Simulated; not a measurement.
We consider Na3SbSe4 (I-43m, No. 217, 8 atoms in the cell; start COD 7222865), described by PBE0 (plane waves, PAW).

Input:

Input:
```yaml
crystal:
  lattice:
    - [-3.7505, 3.7505, 3.7505]
    - [3.7505, -3.7505, 3.7505]
    - [3.7505, 3.7505, -3.7505]
  atoms:
    - { symbol: Sb, position: [0.0, 0.0, 0.0] }
    - { symbol: Se, position: [0.3804, 0.3804, 0.3804] }
    - { symbol: Se, position: [0.6196, 0.0, 0.0] }
    - { symbol: Se, position: [0.0, 0.0, 0.6196] }
    - { symbol: Se, position: [0.0, 0.6196, 0.0] }
    - { symbol: Na, position: [0.0, 0.5, 0.5] }
    - { symbol: Na, position: [0.5, 0.0, 0.5] }
    - { symbol: Na, position: [0.5, 0.5, 0.0] }
basis:
  ecutwfc: 460
  ecutrho_ratio: 4
  xc_grid: 2
kpoints:
  mp_grid: { grid: [4, 4, 4] }
hamiltonian:
  xc: pbe0
  dispersion: none
  pseudopotentials: { paw: { folder: ./paw }, kind: paw }
scf:
  occupations: { method: fermi_dirac, width: 0.01 }
  convergence: { dr2_threshold: 0.0000000008 }
output:
  forces: true
  stress: true
  eigenvalues: true
```

Task: How many irreducible k-points, plane waves at Γ does the program set up, and what pressure does the run end with?

Result: 8 irreducible k-points, 4753 plane waves at Γ; P = 0.41 GPa, so the cell is compressed on average and its volume would grow at this level.

Excerpt of the program's output:

```
WARN output.stress: scf.exx.energy_threshold = 1e-6 eV is looser than the 8e-8 eV advised for a stress under a hybrid functional (1e-8 eV for each atom of the …
Crystal: 8 atoms, lattice volume = 211.022 Å³
Basis set: ecut = 460 eV, 4753 PW (Γ), exchange–correlation on 96×96×96 points (8 copies of the dense FFT grid, shifted against one another)
Bands: 64, of which v1, the nominal top of the filled ones, is band 53 counted from 1 (52 counted from 0)
Symmetry: 24 space group operations
Space group: I-43m (ITA 217), of the structure as read, at distance tolerance 6.0e-5 Å
k-points: 8 of 64 (time reversal used)
Initial density: superposition of atomic densities (chi_scale 0.1, normalization cell, long waves kept (reshape's long-wave potential 0.01 eV rms))
Functional: x = pbe(κ = 0.804, μ = 0.2195149727645171), c = pbe(β = 0.06672455060314922), warm-up for x = 0.75 pbe(κ = 0.804, μ = 0.2195149727645171) + 0.25 exact, c = pbe(β = 0.06672455060314922)
SCF iter   1: F=—  HF=-32828.956972 eV  |F-HF|=—  |Δ(HF+E_count)|=         —  Δρ=5.71e-2  dr2=7.12e0
SCF iter   2: F=—  HF=-32826.093440 eV  |F-HF|=—  |Δ(HF+E_count)|=    2.86e0  Δρ=1.51e-2  dr2=4.91e-1
  ...
Crystal: 8 atoms, lattice volume = 211.022 Å³
Initial density: handed on by an earlier stage of this run
Functional: x = 0.75 pbe(κ = 0.804, μ = 0.2195149727645171) + 0.25 exact, c = pbe(β = 0.06672455060314922)
Crystal: 8 atoms, lattice volume = 211.022 Å³
Crystal: 8 atoms, lattice volume = 211.022 Å³
SCF iter   1: F=—  HF=-32836.475235 eV  |F-HF|=—  |Δ(HF+E_count)|=         —  Δρ=1.25e-6  dr2=1.77e-9
SCF iter   2: F=-32836.475235 eV  HF=-32836.475235 eV  |F-HF|=7.28e-11  |Δ(HF+E_count)|=   1.32e-9  Δρ=3.75e-7  dr2=3.97e-10
SCF 4 converged in 2 iterations: F = -32836.475235 eV  dr2 = 3.97e-10
Free energy (F): -32836.475235 eV
Internal energy: -32836.475235 eV  (E = F + TS)
E sigma→0 (E₀):  -32836.475235 eV
Fermi energy:    5.544631 eV
--- Forces (eV/Å), atoms counted from 1 ---
  atom   1  Sb    -0.00000000    -0.00000000    -0.00000000
  atom   2  Se     0.06567233     0.06567233     0.06567233
  atom   3  Se     0.06567233    -0.06567233    -0.06567233
  atom   4  Se    -0.06567233    -0.06567233     0.06567233
  atom   5  Se    -0.06567233     0.06567233    -0.06567233
  atom   6  Na     0.00000000     0.00000000    -0.00000000
  atom   7  Na     0.00000000     0.00000000     0.00000000
  atom   8  Na     0.00000000    -0.00000000     0.00000000
--- Stress (GPa, compression-positive) ---
        0.411211      -0.000000      -0.000000
        0.000000       0.411211      -0.000000
       -0.000000      -0.000000       0.411211
  P = ⅓ Tr σ = 0.4112 GPa (4.112 kbar)
```

The PAW data were made under PBE.

Note: the file's cell can be that of a phase stable at another temperature. Note: cell and atoms aren't relaxed at this level (largest force component 0.07 eV/Å, pressure 0.4 GPa).
